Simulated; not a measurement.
bcc W (0 0 1) on tetragonal HfO2 (0 0 1) (film strained to the substrate, started from cuts of the bulks and a machine-learned relaxation; slabs Hf24O40 and W30, which can lie off the formulas)

A periodic stack without vacuum, bcc W (0 0 1) on tetragonal HfO2 (0 0 1) (film strained to the substrate, started from cuts of the bulks and a machine-learned relaxation; slabs Hf24O40 and W30, which can lie off the formulas): substrate slab Hf24O40, film W30, surface cells [[0, 2], [-2, 0]] and [[-2, 1], [-1, -2]], film strained by +1.2 and +1.2 %, outermost planes Hf/Hf and W/W as cut, which need not be the usual terminations and can put a slab off its formula.

The start was prepared with a machine-learned potential, and the result is one local minimum, with the in-plane cell held and forces under 0.04 eV/Å; the film can end far from its bulk form.

The numbers are results of PBE (plane waves to 420 eV, PAW), not measurements. No spin–orbit coupling; the runs are not spin-polarised. Its k-point mesh 4×4×1, Fermi–Dirac width 0.05 eV.

- interface area = 52.0 Å²
- period = 25.20 Å
- heights between the nearest atoms of the two slabs at the two interfaces = 1.78 and 1.78 Å
- Hf–W contacts across the interfaces within 1.22 times the sum of covalent radii = 40, mean 3.19 Å
- O–W contacts across the interfaces within 1.22 times the sum of covalent radii = 4, mean 2.31 Å

```
CELL_PARAMETERS angstrom
      7.20871    -0.00001    -0.01747
      0.00000     7.20873    -0.00689
      1.13701    -0.32622    25.19960
ATOMIC_POSITIONS crystal
  Hf 0.23953 0.20768 0.04463
  Hf 0.68514 0.24875 0.03045
  Hf 0.38234 0.66864 0.02696
  Hf 0.84413 0.80595 0.03346
  Hf 0.99536 0.50011 0.13585
  Hf 0.45199 0.49869 0.14740
  Hf 0.94909 0.01564 0.14824
  Hf 0.49591 0.97072 0.13116
  O  0.02023 0.24216 0.10118
  O  0.47712 0.25170 0.10235
  O  0.96460 0.76205 0.10768
  O  0.54193 0.71127 0.09861
  O  0.24557 0.50567 0.08552
  O  0.79415 0.51316 0.03569
  O  0.39463 0.96613 0.04674
  O  0.75048 0.02619 0.08462
  Hf 0.19450 0.33210 0.25509
  Hf 0.71279 0.31631 0.23958
  Hf 0.21684 0.81914 0.23872
  Hf 0.69564 0.83375 0.25404
  Hf 0.94502 0.57296 0.35996
  Hf 0.43169 0.58803 0.34402
  Hf 0.93178 0.08659 0.34564
  Hf 0.44876 0.07438 0.36054
  O  0.97770 0.26813 0.20426
  O  0.44243 0.31124 0.21364
  O  0.94560 0.81355 0.21391
  O  0.47940 0.76709 0.20139
  O  0.93856 0.34448 0.30774
  O  0.39544 0.31277 0.32106
  O  0.89152 0.81287 0.32164
  O  0.43874 0.84739 0.30632
  O  0.19447 0.54829 0.18932
  O  0.72801 0.47277 0.16650
  O  0.22973 0.98052 0.16454
  O  0.69101 0.04626 0.18842
  O  0.19049 0.59625 0.29183
  O  0.64993 0.56138 0.27782
  O  0.14972 0.06011 0.27824
  O  0.69118 0.09422 0.29293
  Hf 0.15413 0.28030 0.45128
  Hf 0.69586 0.23713 0.46833
  Hf 0.19693 0.76555 0.46333
  Hf 0.65642 0.76378 0.45193
  Hf 0.85260 0.52543 0.56907
  Hf 0.41316 0.48077 0.55477
  Hf 0.01376 0.08100 0.56567
  Hf 0.55044 0.94434 0.57253
  O  0.90784 0.30617 0.41148
  O  0.43958 0.24279 0.43484
  O  0.93817 0.73573 0.43306
  O  0.41155 0.80944 0.40950
  O  0.93656 0.29763 0.51501
  O  0.57035 0.24028 0.55304
  O  0.96495 0.78816 0.56372
  O  0.43176 0.77748 0.51347
  O  0.19986 0.52745 0.39511
  O  0.66656 0.56958 0.38579
  O  0.17050 0.07198 0.38541
  O  0.69967 0.02611 0.39807
  O  0.21145 0.51155 0.49818
  O  0.66749 0.52068 0.49705
  O  0.15639 0.03017 0.49152
  O  0.73244 0.98085 0.50094
  W  0.79678 0.53905 0.70364
  W  0.98455 0.14089 0.70449
  W  0.39592 0.34619 0.70559
  W  0.58973 0.94616 0.70456
  W  0.19107 0.74341 0.70561
  W  0.69266 0.23988 0.64326
  W  0.89905 0.83171 0.64662
  W  0.28052 0.05482 0.64861
  W  0.50877 0.64442 0.64841
  W  0.11973 0.42534 0.64600
  W  0.77332 0.54836 0.83011
  W  0.97332 0.14854 0.83026
  W  0.37469 0.35172 0.82971
  W  0.57122 0.94982 0.83075
  W  0.17195 0.74945 0.82985
  W  0.68221 0.24594 0.76900
  W  0.88017 0.84443 0.76911
  W  0.28134 0.04714 0.76936
  W  0.48189 0.64859 0.76965
  W  0.08313 0.44658 0.76886
  W  0.75487 0.54672 0.95282
  W  0.97356 0.14084 0.95323
  W  0.36411 0.36077 0.95089
  W  0.54609 0.95586 0.95625
  W  0.13614 0.76911 0.95065
  W  0.66805 0.24879 0.89568
  W  0.85627 0.85040 0.89502
  W  0.26747 0.05601 0.89369
  W  0.46165 0.65577 0.89500
  W  0.06308 0.45262 0.89354
```
